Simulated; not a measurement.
# Os under a change: tensor shear ε_xz = +0.57 %

Start from Os in the hcp (Mg type) structure (space group P6_3/mmc, No. 194; a = 2.754 Å, c = 4.347 Å; relaxed with 0.1 eV smearing). Axes: x lies along a and z along c of the hexagonal cell.

It is then changed as follows: tensor shear ε_xz = +0.57 % (engineering shear γ = 0.0114), atoms relaxed at fixed cell.

Calculations: PBE, PAW, 420 eV (no SOC). Γ-centred 24×24×13 mesh, Fermi–Dirac width 0.1 eV.

| quantity | base | changed | shift |
|---|---|---|---|
| volume per atom | 14.28 Å³ | 14.28 Å³ | 0.00 Å³ |
| shortest interatomic distance | 2.693 Å | 2.681 Å | -0.0127 Å |
| energy relative to the base (free energy F) | 0 meV/atom | +1.5 meV/atom | +1.5 meV/atom |
| pressure (mean of the normal stresses, compression positive) | 0.0 GPa | 0.1 GPa | +0.1 GPa |
| band gap | zero | zero | – |
| stress (xx, yy, zz, yz, xz, xy; compression positive) | – | (0.0, 0.0, 0.1, 0.0, -2.9, 0.0) GPa | – |

Final structure:

```
Os
1.0
    2.75433     0.00000     0.01570
   -1.37717     2.38532    -0.00785
    0.02478     0.00000     4.34739
Os
2
Direct
  0.66667   0.33333   0.75000
  0.33333   0.66667   0.25000
```

Cost of the whole job for the changed cell (relaxation, final SCF and bands): about 40 core-seconds (a rough figure).

The cells carry an imposed strain or load. Stability against distortions was not tested. The final runs are not spin-polarised.
